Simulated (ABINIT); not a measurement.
Input and output of a self-consistent single point for ZnGa2Se4 (I-4, 7 atoms in the cell) (ABINIT).

Method of the run: PBEsol, PAW (JTH v2.0 PBE PAW, files made for PBE) (plane waves; ABINIT).

The change in words: lattice scaled by 0.98. Reference geometry:
```
Zn(GaSe2)2
1.0
   -2.73430     2.73430     5.38515
    2.73430    -2.73430     5.38515
    2.73430     2.73430    -5.38515
Zn Ga Se
1 2 4
Direct
  0.50000   0.50000   0.00000
  0.25000   0.75000   0.50000
  0.00000   0.00000   0.00000
  0.63213   0.12506   0.02155
  0.87494   0.89649   0.50707
  0.10351   0.61058   0.97845
  0.38942   0.36787   0.49293
```

Reference input (self-consistent single point, DFT, PBEsol, plane waves, PAW (JTH v2.0 PBE PAW, files made for PBE)): pseudos = [Zn.GGA_PBE-JTH.xml, Ga.GGA_PBE-JTH.xml, Se.GGA_PBE-JTH.xml]; ecut = 60 Ry; pawecutdg = 120 Ry; pawxcdev = 0; ixc = -116133; occopt = 3; tsmear = 0.00183747 Ha; ngkpt = 3 3 3; nshiftk = 1; shiftk = 0 0 0; potentials = JTH v2.0 PBE PAW; nband = 40. This run's input differs from it in these lines:

```diff
@@ -5,5 +5,5 @@
 rprim
-        -5.1670819220    5.1670819220   10.1764605298
-         5.1670819220   -5.1670819220   10.1764605298
-         5.1670819220    5.1670819220  -10.1764605298
+        -5.0637403592    5.0637403592    9.9729313570
+         5.0637403592   -5.0637403592    9.9729313570
+         5.0637403592    5.0637403592   -9.9729313570
 natom 7
@@ -22,2 +22,3 @@
 pawecutdg 120 Ry
+pawovlp -1
 pawxcdev 0
```

The program printed (abridged):

```
--- !BeginCycle
solver: {iscf: 17, nstep: 80, nline: 4, wfoptalg: 10, }
tolerances: {tolvrs: 1.00E-11, }
...

     iter   Etot(hartree)      deltaE(h)  residm     nres2
 ETOT  1  -259.71183153992    -2.597E+02 2.556E+00 2.534E+01
 ETOT  2  -260.91194645486    -1.200E+00 1.456E-01 1.117E+01
 ETOT  3  -260.89377662031     1.817E-02 1.411E-01 2.804E+00
 ETOT  4  -260.88980501696     3.972E-03 2.460E-02 7.424E-01
 ETOT  5  -260.89339193498    -3.587E-03 7.263E-03 7.980E-01
   [... 24 lines left out ...]
 ETOT 30  -260.89335179054     2.615E-12 4.829E-07 1.149E-10
 ETOT 31  -260.89335179055    -7.958E-13 8.797E-07 7.093E-11
 ETOT 32  -260.89335179055    -2.501E-12 2.469E-07 1.109E-11
 ETOT 33  -260.89335179055    -2.558E-12 6.972E-07 2.227E-12
 At SCF step   33       nres2   =  2.23E-12 < tolvrs=  1.00E-11 =>converged.

 Cartesian components of stress tensor (hartree/bohr^3)
  sigma(1 1)= -2.75940277E-04  sigma(3 2)=  0.00000000E+00
  sigma(2 2)= -2.75940277E-04  sigma(3 1)=  0.00000000E+00
  sigma(3 3)= -2.65198526E-04  sigma(2 1)=  0.00000000E+00

 ----iterations are completed or convergence reached----

 reduced coordinates (array xred) for    7 atoms
       0.500000000000      0.500000000000      0.000000000000
       0.250000000000      0.750000000000      0.500000000000
       0.000000000000      0.000000000000      0.000000000000
       0.632130000000      0.125060000000      0.021550000000
       0.874940000000      0.896490000000      0.507070000000
       0.103510000000      0.610580000000      0.978450000000
   [... lines left out ...]
 Fermi (or HOMO) energy (eV) =   3.13069   Average Vxc (eV)=  -9.79411
   [... lines left out ...]
'-kT*entropy'       : -4.97521954435546E-11
total_energy        : -2.60893351274732E+02
total_energy_eV     : -7.09926912805856E+03
...

-Cartesian components of stress tensor (GPa)         [Pressure=  8.0131E+00 GPa]
- sigma(1 1)= -8.11844188E+00  sigma(3 2)=  0.00000000E+00
- sigma(2 2)= -8.11844188E+00  sigma(3 1)=  0.00000000E+00
- sigma(3 3)= -7.80240869E+00  sigma(2 1)=  0.00000000E+00

 Calculation completed.
```

The run converged in 33 iterations. Against the reference run the free energy rises by 44.6 meV/atom, the pressure goes from 2.81 to 8.01 GPa, the largest force goes from 0.451 to 0.891 eV/Å and the gap on the mesh goes from 1.633 to 1.892 eV.

The starting cell comes from a database of computed structures (which also holds hypothetical and non-ambient phases and stackings), without a prior relaxation at this level. Its lattice was rescaled by a random factor within 2.5 % of one. For this run, on top of that: lattice scaled by 0.98. The potentials were made for another functional than the one used. With a pressure of about 8 GPa the cell is away from its equilibrium volume at this level.

Cost on one core of a shared machine: roughly 8 min.
